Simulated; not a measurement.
A 219-atom cell of Si interstitial + Si interstitial + Si interstitial in silicon, charge 0, off equilibrium (a step of a relaxation). Computed with PBE, PAW (plane waves to 420 eV). Γ-point k-points, no spin polarisation. This is the relaxation's first step: a compact cluster built by hand, with its nearest host atoms pushed well off their sites and small random moves elsewhere. Other starts of this defect can end lower.

```
219
Lattice="16.410 0.000 0.000 0.000 16.410 0.000 0.000 0.000 16.410" Properties=species:S:1:pos:R:3 pbc="T T T"
Si     0.006     0.006    -0.003
Si    -0.002     2.726     2.736
Si     1.361     1.363     1.363
Si     1.374     4.097     4.105
Si     2.740     0.000     2.742
Si     2.734     2.731    -0.008
Si     4.109     1.363     4.098
Si     4.098     4.105     1.360
Si     0.001     0.007     5.464
Si    -0.004     2.741     8.210
Si     1.362     1.366     6.844
Si     1.365     4.110     9.569
Si     2.737    -0.008     8.208
Si     2.735     2.739     5.478
Si     4.110     1.371     9.577
Si     4.107     4.110     6.834
Si     0.009    -0.002    10.940
Si     0.009     2.735    13.674
Si     1.360     1.366    12.312
Si     1.359     4.100    15.041
Si     2.742    -0.001    13.669
Si     2.732     2.738    10.948
Si     4.095     1.365    15.039
Si     4.103     4.106    12.316
Si     0.000     5.472    -0.009
Si     0.007     8.210     2.734
Si     1.362     6.834     1.373
Si     1.369     9.581     4.100
Si     2.739     5.470     2.727
Si     2.742     8.210     0.001
Si     4.111     6.834     4.104
Si     4.101     9.575     1.376
Si    -0.009     5.469     5.470
Si    -0.007     8.209     8.209
Si     1.372     6.845     6.840
Si     1.363     9.577     9.579
Si     2.733     5.461     8.206
Si     2.726     8.206     5.472
Si     4.107     6.842     9.579
Si     4.080     9.621     6.864
Si    -0.003     5.476    10.946
Si    -0.004     8.199    13.680
Si     1.372     6.839    12.300
Si     1.365     9.581    15.040
Si     2.731     5.464    13.681
Si     2.733     8.210    10.947
Si     4.102     6.841    15.051
Si     4.111     9.571    12.305
Si     0.007    10.944     0.005
Si    -0.003    13.671     2.743
Si     1.366    12.312     1.375
Si     1.367    15.043     4.093
Si     2.727    10.942     2.733
Si     2.734    13.683    -0.004
Si     4.096    12.313     4.103
Si     4.106    15.036     1.363
Si    -0.002    10.941     5.479
Si     0.008    13.675     8.202
Si     1.368    12.312     6.845
Si     1.361    15.040     9.567
Si     2.727    10.937     8.206
Si     2.736    13.677     5.479
Si     4.107    12.309     9.580
Si     4.100    15.048     6.831
Si     0.002    10.946    10.934
Si     0.000    13.674    13.684
Si     1.371    12.306    12.316
Si     1.365    15.046    15.050
Si     2.741    10.946    13.678
Si     2.739    13.673    10.948
Si     4.104    12.301    15.049
Si     4.100    15.036    12.313
Si     5.473    -0.008     0.000
Si     5.465     2.727     2.735
Si     6.844     1.362     1.370
Si     6.831     4.108     4.100
Si     8.200    -0.007     2.738
Si     8.205     2.735     0.009
Si     9.572     1.364     4.111
Si     9.577     4.110     1.370
Si     5.476    -0.004     5.475
Si     5.478     2.730     8.205
Si     6.846     1.371     6.837
Si     6.842     4.105     9.580
Si     8.211    -0.005     8.200
Si     8.210     2.739     5.476
Si     9.580     1.367     9.578
Si     9.575     4.094     6.836
Si     5.466     0.001    10.932
Si     5.469     2.726    13.673
Si     6.846     1.368    12.311
Si     6.833     4.095    15.044
Si     8.208     0.008    13.678
Si     8.205     2.726    10.941
Si     9.568     1.373    15.038
Si     9.565     4.100    12.312
Si     5.477     5.464     0.001
Si     5.466     8.210     2.728
Si     6.841     6.841     1.360
Si     6.783     9.577     4.127
Si     8.204     5.479     2.737
Si     8.211     8.201    -0.006
Si     9.573     6.845     4.097
Si     9.564     9.573     1.365
Si     5.461     5.471     5.470
Si     5.456     8.156     8.172
Si     6.839     6.853     6.779
Si     6.398     9.133    10.103
Si     8.211     5.470     8.198
Si     8.244     8.230     5.433
Si     9.568     6.831     9.577
Si    10.133     9.109     6.400
Si     5.462     5.471    10.944
Si     5.470     8.197    13.678
Si     6.846     6.839    12.306
Si     6.844     9.578    15.040
Si     8.210     5.475    13.670
Si     8.198     8.146    10.931
Si     9.568     6.830    15.045
Si     9.566     9.578    12.309
Si     5.468    10.938     0.009
Si     5.474    13.679     2.728
Si     6.842    12.300     1.367
Si     6.840    15.036     4.108
Si     8.201    10.933     2.739
Si     8.201    13.683    -0.001
Si     9.569    12.310     4.094
Si     9.567    15.038     1.362
Si     5.438    10.943     5.420
Si     5.457    13.635     8.248
Si     6.319    12.858     6.396
Si     6.839    15.034     9.572
Si     8.772    11.527     8.711
Si     8.244    13.660     5.513
Si     9.919    12.613     9.840
Si     9.578    15.042     6.844
Si     5.470    10.965    10.994
Si     5.478    13.671    13.675
Si     6.839    12.304    12.299
Si     6.836    15.034    15.039
Si     8.196    10.941    13.677
Si     8.209    13.677    10.948
Si     9.567    12.302    15.047
Si     9.566    15.048    12.305
Si    10.937    -0.006     0.006
Si    10.944     2.735     2.727
Si    12.307     1.361     1.373
Si    12.304     4.100     4.095
Si    13.668    -0.001     2.729
Si    13.668     2.736    -0.005
Si    15.049     1.365     4.097
Si    15.036     4.109     1.367
Si    10.935     0.004     5.477
Si    10.940     2.729     8.212
Si    12.300     1.367     6.843
Si    12.303     4.110     9.575
Si    13.674    -0.009     8.205
Si    13.679     2.732     5.477
Si    15.040     1.371     9.565
Si    15.049     4.101     6.844
Si    10.942     0.008    10.943
Si    10.937     2.732    13.667
Si    12.314     1.373    12.305
Si    12.314     4.104    15.049
Si    13.679    -0.006    13.670
Si    13.680     2.733    10.947
Si    15.050     1.363    15.045
Si    15.042     4.096    12.302
Si    10.942     5.462     0.003
Si    10.941     8.196     2.737
Si    12.309     6.829     1.368
Si    12.309     9.564     4.106
Si    13.680     5.467     2.741
Si    13.672     8.203    -0.008
Si    15.038     6.831     4.099
Si    15.038     9.579     1.372
Si    10.944     5.475     5.464
Si    10.995     8.212     8.227
Si    12.306     6.846     6.835
Si    12.302     9.577     9.567
Si    13.671     5.470     8.197
Si    13.680     8.198     5.468
Si    15.046     6.835     9.565
Si    15.051     9.569     6.837
Si    10.946     5.475    10.936
Si    10.943     8.203    13.683
Si    12.302     6.834    12.302
Si    12.313     9.567    15.038
Si    13.677     5.479    13.675
Si    13.669     8.200    10.937
Si    15.041     6.835    15.034
Si    15.036     9.567    12.311
Si    10.937    10.945    -0.006
Si    10.935    13.674     2.743
Si    12.312    12.303     1.361
Si    12.300    15.047     4.102
Si    13.679    10.934     2.740
Si    13.676    13.683     0.003
Si    15.036    12.304     4.108
Si    15.039    15.034     1.365
Si    10.987    10.942     5.432
Si    10.937    13.667     8.208
Si    12.305    12.300     6.833
Si    12.307    15.034     9.569
Si    13.669    10.947     8.207
Si    13.676    13.681     5.463
Si    15.044    12.299     9.570
Si    15.049    15.046     6.843
Si    10.937    10.940    10.948
Si    10.935    13.668    13.672
Si    12.311    12.316    12.306
Si    12.304    15.040    15.035
Si    13.675    10.931    13.676
Si    13.667    13.670    10.940
Si    15.049    12.312    15.047
Si    15.050    15.038    12.306
Si    -9.052    -4.973    -9.023
Si    -7.705    -6.278    -9.037
Si    -8.983    -6.305    -7.632
```

Q: Which atoms (counted from 1) feel the largest forces, and how much energy is released by the end of this relaxation?

A: 
```tsv
atom	Fx	Fy	Fz	size (eV/Å)
Si218	8.02	-8.30	-8.03	14.06
Si217	-8.77	7.47	-6.94	13.45
Si219	-5.18	-5.38	6.12	9.66
Si133	4.80	5.51	4.95	8.83
Si108	-3.90	-3.39	3.20	6.08
Si135	2.67	3.09	4.15	5.82
```
Relaxation lowers the energy by 14.54 eV.
